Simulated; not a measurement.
This concerns the formation energy of Li2S (anti-fluorite, Fm-3m) from the elements. Reaction: S (Fddd) + 2 Li (bcc) → Li2S (anti-fluorite). The sign is products less reactants. The value is per atom of the solid.

Li2S (anti-fluorite, Fm-3m), 3 atoms in the cell, k-point mesh 10×10×10 on the run's own vectors.
Space group Fm-3m (No. 225); a = b = c = 5.5694 Å, α = β = γ = 90.00°

```csv
atom,site,symmetry,x,y,z
Li,8c,-43m,0.2500,0.2500,0.2500
S,4a,m-3m,0.0000,0.0000,0.0000
```
(The calculation used a cell of 3 atoms; values per cell refer to that cell.)

S (Fddd), 32 atoms in the cell, k-point mesh 4×4×4 on the run's own vectors. Conventional cell: a = 10.3211 Å, b = 12.6924 Å, c = 24.3750 Å, α = β = γ = 90.00°.

Li (bcc, Im-3m), 1 atom in the cell, k-point mesh 24×24×24 on the run's own vectors. Conventional cell: a = 3.322 Å, b = 3.322 Å, c = 3.322 Å, α = 90.00°, β = 90.00°, γ = 90.00°.

Plane-wave PAW calculations with the program, its default PAW set, cutoff 500 eV. The structures are at rest with PBE+D3(BJ); other levels are single points on them, but for the rows marked own geometry. Neutral cells; Fermi-Dirac smearing of at most 0.10 eV in the solids, energies taken to zero width. The lattices are those relaxed with PBE+D3(BJ), so at other levels the solids can be strained, which adds to the spread. Larger cells are relaxed from a start prepared with the learned potential CHGNet, on a coarser mesh till forces fall under 0.03 eV/Å, which some starts already meet. Nuclei at rest; no vibrational terms. The structures are the rest points that the relaxations reached, not proven lowest.

Task: What value does r2SCAN+D4 give?

Result: -1.52 eV/atom, for S (Fddd) + 2 Li (bcc) → Li2S (anti-fluorite).

Task: How does the value move with the functional?

Result: 
```tsv
Level	value (eV/atom)	less r2SCAN+D4
r2SCAN+D4 (own geometry)	-1.52	0.00
```

The levels shown span only 0.00 eV/atom, too little to tell them apart.
